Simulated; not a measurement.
A (0001) superlattice of 4 layers of MgO and 16 of ZnO (both in the wurtzite type), in-plane lattice that of GaN; the cell holds Mg4O20Zn16 (MgO held in this type, which need not be the stable form). The layers are 10.6 Å (MgO) and 43.1 Å (ZnO) thick, and the averaged potential energy of an electron has a slope of +4.6 MV/cm × e in MgO.

Computed with PBE (plane waves to 420 eV, PAW). Scalar-relativistic, without spin–orbit coupling. Its k-point mesh 9×9×1, Fermi–Dirac width 0.01 eV.

Q: What slope does periodicity ask of ZnO, and what drop builds up across MgO?

A: The potential must return over a period, so the slope in ZnO is −(+4.6) × 10.6 / 43.1 = -1.1 MV/cm × e if the steps at the two interfaces cancel; the supercell shows -1.0. The drop across MgO is 0.49 eV.
